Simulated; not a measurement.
Base system: WS$_{2}$ in the 2H-MoS2 type structure (space group P6_3/mmc, No. 194; a = 3.115 Å, c = 11.773 Å; layered, stacked along the Cartesian z axis).

One thing is altered: a free-standing slab of 1 layer (3 atoms, 3 a layer) is cut normal to the stacking axis, with 15 Å of vacuum and the in-plane cell relaxed.

Levels (PAW): PBEsol-D3(BJ) (420 eV, scalar-relativistic without spin-orbit coupling); r2SCAN (500 eV, without spin-orbit coupling); HSE06 (420 eV, no spin-orbit coupling).

One geometry, relaxed with PBEsol-D3(BJ), under each level:

Notes on the quantities. hole mass: in plane.

```csv
level,band gap,lowest conduction level above the VBM at special points,hole mass
PBEsol-D3(BJ),1.99 eV,K 2.04 eV; Γ 3.05 eV; M 3.11 eV,0.41 mₑ (at K)
r2SCAN,2.17 eV,K 2.18 eV; Γ 3.25 eV; M 3.28 eV,0.41 mₑ (at K)
HSE06,2.56 eV,K 2.56 eV; Γ 3.78 eV; M 3.83 eV,–
```

Single points use the geometry relaxed with PBEsol-D3(BJ). HSE06 gaps are upper bounds (no full band path). Spin-orbit coupling, missing from the scalar runs, can matter with W. Masses are band curvatures over ±0.01 Å⁻¹ around the edge. No phonon test of stability was made. Labels are those of the standard path for the cell's own space group.
